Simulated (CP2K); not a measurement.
Short convergence ladders for a (100) slab of MgH2 (cut from a parent of space group no. 136; 6 atoms in the cell)

```yaml
crystal:
  lattice:
    - [4.53356, 0.00000, 0.00000]
    - [0.00000, 3.02906, 0.00000]
    - [0.00000, 0.00000, 18.04398]
  atoms:
    - { symbol: Mg, position: [0.00000, 0.00000, 0.56281] }
    - { symbol: Mg, position: [0.50000, 0.50000, 0.43719] }
    - { symbol: H, position: [0.30400, 0.00000, 0.38794] }
    - { symbol: H, position: [0.19600, 0.50000, 0.51357] }
    - { symbol: H, position: [0.80400, 0.50000, 0.61206] }
    - { symbol: H, position: [0.69600, 0.00000, 0.48643] }
```

Base method: PBE, GPW, DZVP-MOLOPT-SR-GTH basis, GTH-PBE potentials (GTH_POTENTIALS) (CP2K).

Base settings: CUTOFF = 1000 Ry; REL_CUTOFF = 60 Ry; SMEAR/METHOD = FERMI_DIRAC; ELECTRONIC_TEMPERATURE = 116.05 K; KPOINTS/SCHEME = MONKHORST-PACK 3 4 1; GAMMA_CENTERED = T; XC_FUNCTIONAL = PBE; Mg/BASIS_SET = DZVP-MOLOPT-SR-GTH-q10; Mg/POTENTIAL = GTH-PBE-q10; H/BASIS_SET = DZVP-MOLOPT-SR-GTH-q1.

Core times come from one kind of shared machine, to one figure; runs under 30 s give none.

**The vacuum**

The mesh stays at the base's, so the ladder's end is converged at best in this setting alone.

Only quantities that move along the ladder and can be compared are tabulated; forces are left out, as grid noise moves with the cell; the gap is left out on so coarse a mesh.

```csv
vacuum between outermost atoms (Å),free energy less the last step's (meV/atom),core time / last (rough)
3.0,-7.17,–
4.0,-1.60,0.3
5.0,-0.61,0.3
7.0,-4.75,0.4
10.0,-4.09,0.6
14.0,-0.39,0.8
30.0,0.00,1
```

The free energy comes close to the last step's at 5 Å, then moves away again at 7 and 10 Å. The slabs' interaction across the vacuum should fade smoothly, so these jumps of some meV/atom are most likely noise of the real-space grid, whose spacing and position against the atoms change with the cell. The ladder thus doesn't tell which vacuum is needed at this level of accuracy.

**The k-point mesh**

Moved along: GAMMA_CENTERED.

Only quantities that move along the ladder and can be compared are tabulated.

```tsv
KPOINTS/SCHEME	free energy less the last step's (meV/atom)	largest difference of a force vector from the last step's (eV/Å)	gap on the mesh (eV)
MONKHORST-PACK 2 2 1	99.46	0.436	3.193
MONKHORST-PACK 3 4 1	-2.16	0.028	3.210
MONKHORST-PACK 4 5 1	2.08	0.008	2.585
MONKHORST-PACK 5 7 1	0.33	0.003	2.615
MONKHORST-PACK 6 9 1	0.04	0.001	2.646
MONKHORST-PACK 14 20 1	0.00	0.000	2.516
```

Coarsest KPOINTS/SCHEME that holds the free energy within 1 meV/atom of the last step, with all finer ones: MONKHORST-PACK 5 7 1; the step before is off by 2.1 meV/atom.

Coarsest KPOINTS/SCHEME that holds the forces within 0.02 eV/Å of the last step, with all finer ones: MONKHORST-PACK 4 5 1; the step before is off by 0.028 eV/Å.

The gap on the mesh jumps up and down from mesh to mesh; it is no smooth measure of convergence.

On the base run: the starting cell has typed, rounded lattice constants, without a prior relaxation at this level. The slab is cut from that crystal, and its faces are unrelaxed. Its lattice was rescaled by up to half a per cent. Values carry the incompleteness of an atom-centred basis. In the base run, forces exceed 1 eV/Å. Another mesh or the band path of this cell gives a smaller gap, so this value is not converged in the mesh.

Left out of this page: 1 run of the series outside the window shown, repeating another row's setting, or not comparable.
